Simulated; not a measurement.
Unnamed-code run on Zr2Ga (Fmm2, 6 atoms in the cell): self-consistent single point.

Computed with PBEsol, default PAW files made with PBE (plane waves; the unnamed code).

```yaml
crystal:
  lattice:
    - [-3.32795, 3.32795, 2.72813]
    - [3.32795, -3.32795, 2.72813]
    - [3.32795, 3.32795, -2.72813]
  atoms:
    - { symbol: Zr, position: [0.65917, 0.15917, 0.81834] }
    - { symbol: Zr, position: [0.34614, 0.84614, 0.19228] }
    - { symbol: Zr, position: [0.15386, 0.34614, 0.50000] }
    - { symbol: Zr, position: [0.84614, 0.65386, 0.50000] }
    - { symbol: Ga, position: [0.25000, 0.25000, 0.00000] }
    - { symbol: Ga, position: [0.75000, 0.75000, 0.00000] }
```

Reference input (self-consistent single point, DFT, PBEsol, plane waves, default PAW files made with PBE): basis.ecutwfc = 420 eV; kpoints.mp_grid.grid = 5 5 5; hamiltonian.xc = pbesol; hamiltonian.pseudopotentials = {kind: paw} (the program's default PAW files); scf.occupations.method = gaussian; scf.occupations.width = 0.1 eV. This run's input differs from it in these lines:

Unnamed-code input:
```diff
@@ -16,3 +16,3 @@
   mp_grid:
-    grid: [5, 5, 5]
+    grid: [10, 10, 10]
 hamiltonian:
@@ -24,3 +24,3 @@
     method: gaussian
-    width: 0.1
+    width: 0.3
 output:
```

Output (repeated stretches shortened):

```
SCF iter   1: F=—  HF=-24004.101379 eV  |F-HF|=—  |Δ(HF+E_count)|=         —  Δρ=3.92e-3  dr2=1.16e-2  ethr=1.77e-3  ⟨swp⟩=4.7  Hψ=28310  notcnv=0
all-band conjugate gradients solve this SCF's bands
preconditioner: auto → Kerker (q_TF=auto, 2.514 Å⁻¹)
SCF iter   2: F=—  HF=-24004.099612 eV  |F-HF|=—  |Δ(HF+E_count)|=   1.77e-3  Δρ=2.09e-3  dr2=3.91e-3  ethr=1.57e-5  ⟨swp⟩=2.0  Hψ=13341  notcnv=0
SCF iter   3: F=—  HF=-24004.099499 eV  |F-HF|=—  |Δ(HF+E_count)|=   1.13e-4  Δρ=8.89e-4  dr2=7.41e-4  ethr=5.28e-6  ⟨swp⟩=2.0  Hψ=9372  notcnv=0
SCF iter   4: F=—  HF=-24004.099126 eV  |F-HF|=—  |Δ(HF+E_count)|=   3.73e-4  Δρ=2.01e-4  dr2=3.81e-5  ethr=1.00e-6  ⟨swp⟩=2.0  Hψ=11093  notcnv=0
SCF iter   5: F=—  HF=-24004.099118 eV  |F-HF|=—  |Δ(HF+E_count)|=   8.00e-6  Δρ=4.02e-5  dr2=1.07e-6  ethr=5.15e-8  ⟨swp⟩=2.1  Hψ=9929  notcnv=0
SCF iter   6: F=-24004.099118 eV  HF=-24004.099118 eV  |F-HF|=2.71e-8  |Δ(HF+E_count)|=   7.01e-8  Δρ=8.82e-6  dr2=8.19e-8  ethr=1.35e-10  ⟨swp⟩=7.1  Hψ=32650  notcnv=0
SCF 1 converged in 6 iterations: F = -24004.099118 eV  dr2 = 8.19e-8
Free energy (F): -24004.099118 eV
Internal energy: -24003.826848 eV  (E = F + TS)
E sigma→0 (E₀):  -24003.962983 eV
Entropy (-TS):   -0.272271 eV (-45.378 meV/atom)
Fermi energy:    13.236006 eV
--- Forces (eV/Å), atoms counted from 1 ---
  atom   1  Zr    -0.14536752    -0.14536752     0.00000000
  atom   2  Zr     0.06138654     0.06138654     0.00000000
  atom   3  Zr     0.00577865     0.03749563     0.00000000
  atom   4  Zr     0.03749563     0.00577865     0.00000000
  atom   5  Ga     0.02035031     0.02035031     0.00000000
  atom   6  Ga     0.02035031     0.02035031     0.00000000
--- Stress (GPa, compression-positive) ---
       -1.866145      -0.177629       0.000000
       -0.177629      -1.866145       0.000000
        0.000000       0.000000      -2.598796
  P = ⅓ Tr σ = -2.1104 GPa (-21.104 kbar)
  The stress holds the Pulay correction. Without it, at fixed plane waves, as pw.x and ABINIT print it: P = -2.1344 GPa
```

The run converged in 6 iterations. Against the reference run the free energy drops by 21.3 meV/atom, mostly through the wider smearing (E₀ only goes from -24003.954 to -24003.963 eV per cell), the pressure goes from -2.21 to -2.11 GPa, the zz stress (positive for compression) goes from -2.27 to -2.60 GPa and the largest force goes from 0.243 to 0.206 eV/Å.

The starting cell comes from a database of computed structures (which also holds hypothetical and non-ambient phases and stackings), without a prior relaxation at this level. Its lattice was rescaled by up to half a per cent. One atom was moved a little off its site on purpose, which lowers the crystal's symmetry to the Fmm2 given above. The unnamed code's pressure includes its estimate of the finite-basis (Pulay) stress.

Cost on one core of a shared machine: roughly 70 s.
